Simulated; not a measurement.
# AuCu (P4/mmm): band-structure transport figures

Here is the system:

```yaml
crystal:
  lattice:
    - [2.85794, 0.00000, 0.00000]
    - [0.00000, 2.85794, 0.00000]
    - [0.00000, 0.00000, 3.48338]
  atoms:
    - { symbol: Cu, position: [0.50000, 0.50000, 0.50000] }
    - { symbol: Au, position: [0.00000, 0.00000, 0.00000] }
```

All values below come from PBEsol with spin-orbit coupling, rigid bands (plane waves, PAW). Condition of this run: spin-orbit coupling switched on. Cell: cell and atoms relaxed with PBEsol.

```
Property                                                              Result
------------------------------------  --------------------------------------
density of states at the Fermi level      0.613 states/(eV·cell), both spins
bare Sommerfeld coefficient                        0.72 mJ/(mol of atoms·K²)
Drude plasma energy                                                   8.1 eV
root-mean-square Fermi velocity                                    1.1e6 m/s
resistivity times τ                   7.6 (x), 7.6 (y), 7.3 (z) ×10⁻²² Ω·m·s
```

A metal at this level (no band gap); rigid bands, thermally averaged at 300 K, both spins. τ is one relaxation time for all states.
